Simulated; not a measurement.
A self-consistent single point of ZrCuSiP (P4mm, 8 atoms in the cell) with the unnamed code.

Method: PBEsol, default PAW files made with PBE (plane waves; the unnamed code).

```
ZrCuSiP
1.0
    3.57551     0.00000     0.00000
    0.00000     3.57551     0.00000
    0.00000     0.00000     9.47875
Zr Si Cu P
2 2 2 2
Direct
  0.00000   0.50000   0.77665
  0.50000   0.00000   0.22862
  0.50000   0.50000   0.00000
  0.00000   0.00000   0.00000
  0.50000   0.50000   0.50000
  0.00000   0.00000   0.50000
  0.00000   0.50000   0.32819
  0.50000   0.00000   0.67181
```

Reference input (self-consistent single point, DFT, PBEsol, plane waves, default PAW files made with PBE): basis.ecutwfc = 30.9 Ry; kpoints.mp_grid.grid = 9 9 4; hamiltonian.xc = pbesol; hamiltonian.pseudopotentials = {kind: paw} (the program's default PAW files); scf.occupations.method = gaussian; scf.occupations.width = 0.0073 Ry. This run's input differs from it in these lines:

Unnamed-code input:
```diff
@@ -18,3 +18,3 @@
 kpoints:
-  mp_grid: { grid: [9, 9, 4] }
+  mp_grid: { grid: [6, 6, 3] }
 hamiltonian:
@@ -23,3 +23,3 @@
 scf:
-  occupations: { method: gaussian, width: 0.0073 Ry }
+  occupations: { method: tetrahedron }
 output:
```

Log, with long lists cut:

```
SCF iter   1: F=—  HF=-24164.346852 eV  |F-HF|=—  |Δ(HF+E_count)|=         —  Δρ=1.11e-2  dr2=1.12e-1  ethr=1.77e-3  ⟨swp⟩=6.7  Hψ=4014  notcnv=0
all-band conjugate gradients solve this SCF's bands
preconditioner: auto → Kerker (q_TF=auto, 2.546 Å⁻¹)
SCF iter   2: F=—  HF=-24164.348008 eV  |F-HF|=—  |Δ(HF+E_count)|=   1.16e-3  Δρ=9.14e-3  dr2=7.03e-2  ethr=1.39e-4  ⟨swp⟩=2.4  Hψ=2053  notcnv=0  defer=34
SCF iter   3: F=—  HF=-24164.331783 eV  |F-HF|=—  |Δ(HF+E_count)|=   1.62e-2  Δρ=2.82e-3  dr2=7.52e-3  ethr=8.78e-5  ⟨swp⟩=2.0  Hψ=1447  notcnv=0  defer=37
   [... lines left out ...]
SCF iter   7: F=—  HF=-24164.331441 eV  |F-HF|=—  |Δ(HF+E_count)|=   2.95e-6  Δρ=3.94e-5  dr2=1.43e-6  ethr=1.46e-9  ⟨swp⟩=2.2  Hψ=1849  notcnv=0  defer=38
SCF iter   8: F=-24164.331444 eV  HF=-24164.331444 eV  |F-HF|=4.89e-8  |Δ(HF+E_count)|=   3.65e-6  Δρ=5.00e-6  dr2=4.30e-8  ethr=1.25e-10  ⟨swp⟩=5.9  Hψ=4070  notcnv=0
the band table was not solved further: it holds the bands as the self-consistency loop left them (on a frozen-density pass, as that pass's own solve left …
SCF 1 converged in 8 iterations: F = -24164.331444 eV  dr2 = 4.30e-8
Stability not checked (fill_not_monotonic)
Free energy (F): -24164.331444 eV
Internal energy: -24164.330937 eV  (E = F + TS)
E sigma→0 (E₀):  -24164.331444 eV
Entropy (-TS):   -0.000507 eV (-0.063 meV/atom)
Fermi energy:    14.008698 eV
--- Forces (eV/Å), atoms counted from 1 ---
  atom   1  Zr    -0.00000000    -0.00000000    -0.93692929
  atom   2  Zr     0.00000000     0.00000000     0.30338029
  atom   3  Si     0.00000000     0.00000000     0.19770199
  atom   4  Si     0.00000000    -0.00000000     0.19770199
   [... lines left out ...]
  atom   8  P      0.00000000    -0.00000000     0.08543152
--- Stress (GPa, compression-positive) ---
       -2.503285       0.000000       0.000000
        0.000000      -2.503285       0.000000
        0.000000       0.000000      -3.726004
  P = ⅓ Tr σ = -2.9109 GPa (-29.109 kbar)
  The stress holds the Pulay correction. Without it, at fixed plane waves, as pw.x and ABINIT print it: P = -2.9628 GPa
```

The run converged in 8 iterations. Against the reference run the free energy goes up by 5.7 meV/atom, the pressure stays near -2.91 GPa while the zz stress (positive for compression) goes from -2.77 to -3.73 GPa and the largest force goes from 0.921 to 0.937 eV/Å. These shifts are numerical, from the coarser mesh and the change of occupations together. The steady pressure hides opposite shifts: the xx and yy stresses go from -2.98 to -2.50 GPa. With tetrahedron occupations in a metal such as this one, the printed forces and stress need not agree with the energy, so a smearing scheme is the safer choice for them.

The starting cell comes from a database of computed structures (which also holds hypothetical and non-ambient phases and stackings), without a prior relaxation at this level. Its lattice was rescaled by up to half a per cent. One atom was moved a little off its site on purpose. Spin polarisation is off. The unnamed code's pressure includes its estimate of the finite-basis (Pulay) stress.
